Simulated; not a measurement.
# How the bulk modulus B0 of fluorite LaH2 moves with the method

No measured value is used here.

```tsv
level (code)	value (GPa)	cell (Å³/atom)
LDA	69.8	14.30
PBE	62.2	15.12
PBEsol	(withheld)	14.60
r²SCAN	64.2	15.16
```

Problem. What belongs in the gaps?

Solution. 
- PBEsol, value (GPa): 66.7

LDA, PBE, PBEsol, r²SCAN: the bulk modulus is −V dP/dV from two relaxed cells at ±2 % in volume. LDA, PBE, PBEsol, r²SCAN: the relaxation could not lower the start's symmetry, so the cell can be a saddle point above a distorted one. Each level is taken at its own relaxed cell. Cutoffs differ between the levels. The program's density-functional and Hartree–Fock values are scalar-relativistic unless marked +SOC, with PAW data made under PBE.
